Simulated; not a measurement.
The parent structure is a hypothetical form of B at zero pressure, not one of boron's usual icosahedral phases (four atoms per primitive cell; space group Cmce, No. 64; a = 2.9254 Å, b = 5.3063 Å, c = 3.2489 Å).

The values are results of PBEsol, PAW, 420 eV (without spin-orbit coupling), not measurements.

For the base:

- Pressure = 0.0 GPa

One thing is altered: the cell is scaled by 1.0360 in all directions, atoms relaxed at fixed cell.

Problem. Estimate the effect on the pressure and energy relative to the base.

Solution. The pressure goes from zero to -23.7 GPa; the energy rises by 57 meV/atom.

Relaxations can't break the symmetry they start with, and stability was not tested.
